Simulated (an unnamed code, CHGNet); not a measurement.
# How the enthalpy of formation of cubic perovskite KMgF3 moves with the method

No measured value is used here.

```json
[
 {"level (code)": "CHGNet-r²SCAN (CHGNet)", "value (eV/atom)": "-3.594"},
 {"level (code)": "LDA (unnamed code)", "value (eV/atom)": "-3.539"},
 {"level (code)": "PBE (unnamed code)", "value (eV/atom)": "-3.272"},
 {"level (code)": "PBEsol (unnamed code)", "value (eV/atom)": "-3.295"},
 {"level (code)": "PBE-D3(BJ) (unnamed code)", "value (eV/atom)": "[?]"},
 {"level (code)": "r²SCAN (unnamed code)", "value (eV/atom)": "[?]"},
 {"level (code)": "HSE06 (unnamed code)", "value (eV/atom)": "-3.416"}
]
```

Problem. Fill in the missing entries.

Solution. 
- PBE-D3(BJ) (unnamed code), value (eV/atom): -3.349
- r²SCAN (unnamed code), value (eV/atom): -3.577

CHGNet-r²SCAN: a reference is a gas molecule, outside the model's training data. CHGNet-r²SCAN, LDA, PBE, PBEsol, PBE-D3(BJ), r²SCAN, HSE06: the relaxation could not lower the start's symmetry, so the cell can be a saddle point above a distorted one. HSE06: the K and Mg references are metals, on which hybrids are sensitive to the k mesh and can open a false gap. The unnamed code's rows: a second code gives formation enthalpies about 0.08 eV per F atom lower, so small differences from the CHGNet row mean little. Each level is taken at its own relaxed cell. The unnamed code's density-functional and Hartree–Fock values are scalar-relativistic unless marked +SOC, with PAW data made under PBE.

Machine-learned potentials (CHGNet-r²SCAN) are trained on DFT data, which may include these solids.
